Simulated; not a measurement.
The starting structures come from a database of crystals and need not be the phases stable at ambient conditions.

**Evanescent states of ReH$_{4}$NO$_{4}$ (I4_1/a, not sure to be the ambient phase, 20 atoms a cell, 11.3 Å³ an atom, -3 GPa at this level) along the normal of (101)**

All values below come from r2SCAN (plane waves, PAW).

The gap is the functional's own. No spin-orbit coupling. Mid-gap values are interpolated on the energy grid.

Energies count from the valence-band top; κ is the least over a 6×6 mesh across the current.

```csv
E (eV),κ (1/Å),where
0.11,0.288,off Γ
0.33,0.435,off Γ
0.55,0.493,off Γ
0.77,0.529,off Γ
0.99,0.555,off Γ
1.21,[?],off Γ
1.43,[?],off Γ
1.65,[?],off Γ
1.87,[?],off Γ
2.09,[?],off Γ
2.31,[?],off Γ
2.53,[?],off Γ
2.75,[?],off Γ
2.97,[?],off Γ
3.19,[?],off Γ
3.41,[?],off Γ
3.63,0.544,off Γ
3.85,0.511,off Γ
4.07,0.465,off Γ
4.29,0.395,off Γ
4.51,0.222,Γ
```

Task: What belongs in the gaps?

Result: 
- 1.21, κ (1/Å): 0.575
- 1.43, κ (1/Å): 0.590
- 1.65, κ (1/Å): 0.600
- 1.87, κ (1/Å): 0.608
- 2.09, κ (1/Å): 0.612
- 2.31, κ (1/Å): 0.614
- 2.53, κ (1/Å): 0.612
- 2.75, κ (1/Å): 0.607
- 2.97, κ (1/Å): 0.598
- 3.19, κ (1/Å): 0.586
- 3.41, κ (1/Å): 0.568
